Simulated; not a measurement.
Consider Li in the bcc (W type) structure (space group Im-3m, No. 229; a = 3.435 Å; relaxed with 0.1 eV smearing). Axes: x, y, z lie along the cube axes.

Calculations: PBE (plane waves to 420 eV, PAW, scalar-relativistic without spin-orbit coupling).

For the base:

| Quantity | Value |
|---|---|
| Pressure | 0.0 GPa |

The change: biaxial strain −1.67 %, plane normal [111], relaxed out of plane (Cartesian); in-plane vectors clamped, the third vector and the atoms free.

### Question
What happens to the energy relative to the base?

### Answer
The energy increases by 1.2 meV/atom.

### Question
Estimate the effect on the pressure.

### Answer
The pressure (mean of the normal stresses, compression positive) goes from zero to 0.4 GPa.

### Question
What does the calculation give for the ratio −ε⊥/ε∥ after the change?

### Answer
The ratio −ε⊥/ε∥ comes out as 0.51.

Stability against distortions was not tested.

The program is a quantum-chemistry and plane-wave code.
